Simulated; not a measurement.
The parent structure is PbTiO3 in the cubic perovskite structure (space group Pm-3m, No. 221; a = 3.9664 Å). Axes: x, y, z lie along the cube axes.

Method: PBE (PAW, spin-orbit coupling left out).

A first run, uniaxial strain ε_yy = +2.42 %, gives secant values C11 ≈ 250 GPa and C12 ≈ 110 GPa from its stress. A second run applies isotropic strain +1.26 %.

What does linear elasticity predict for the bulk modulus −ΔP/(ΔV/V₀) in the second run, and what does the run give?

Linear elasticity: (C11 + 2 C12)/3 = 160 GPa. The run gives 160 GPa; any difference comes from nonlinear terms at these strains and numerical noise.

Stability against distortions was not tested. The final runs are not spin-polarised. Many cubic perovskites are stable only at high temperature; tilts and polar distortions were not tested. This is not the structure that PbTiO3 has at room temperature and ambient pressure.
